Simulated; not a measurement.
For PdTe (P6₃/mmc, No. 194, 4 atoms in the cell; start mp-564), LDA (PAW) gives:

| Property | Value |
|---|---|
| lattice constant a | 4.129 Å |
| lattice parameter c | 5.563 Å |
| cohesive energy | 4.55 eV/atom |

**Question.** What does r²SCAN+rVV10 (PAW) give for the same quantities?

**Answer.** 
- lattice constant a: 4.165 Å (grows by 0.9 %)
- lattice parameter c: 5.705 Å (grows by 2.6 %)
- cohesive energy: 3.83 eV/atom (decreases by 0.72 eV/atom)

Changes are worked out from the printed values.

Unless a cell is named, each level is at its own relaxed cell (LDA 20.54, r²SCAN+rVV10 21.43 Å³/atom).

Levels without +SOC leave out spin–orbit coupling, which shifts energies and cells of such heavy elements.

Caveats: the relaxation could not lower the start's symmetry, so the cell can be a saddle point above a distorted one (LDA, r²SCAN+rVV10). The program's density-functional and Hartree–Fock values are scalar-relativistic unless marked +SOC, with PAW data made under PBE.

A start named mp-… is a Materials Project structure, which need not be a measured phase.
